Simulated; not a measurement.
## A computed series for TlBr: response to strain

Take TlBr in the CsCl type structure (space group Pm-3m, No. 221; a = 4.053 Å) as the base. Axes: x, y, z lie along the cube axes.

Strains are applied to the cell and any free atomic positions relax; under biaxial strain the out-of-plane vector relaxes too.

The values are results of PBE, spin-orbit coupling left out, not measurements.

Candidates:
(a) biaxial strain −2.50 %, plane normal [001], relaxed out of plane
(b) biaxial strain +1.00 %, plane normal [001], relaxed out of plane
(c) biaxial strain +2.50 %, plane normal [001], relaxed out of plane
(d) biaxial strain −1.50 %, plane normal [001], relaxed out of plane

For the base:

| Property | Value |
|---|---|
| Band gap | 1.99 eV |

Task: Order them by band gap, highest first.

Result: (b) biaxial strain +1.00 %, plane normal [001], relaxed out of plane (1.95 eV), (c) biaxial strain +2.50 %, plane normal [001], relaxed out of plane (1.90 eV), (d) biaxial strain −1.50 %, plane normal [001], relaxed out of plane (1.85 eV), (a) biaxial strain −2.50 %, plane normal [001], relaxed out of plane (1.74 eV)

Spin-orbit coupling, missing from the scalar runs, can matter with Tl. Whether these cells are dynamically stable was not tested.
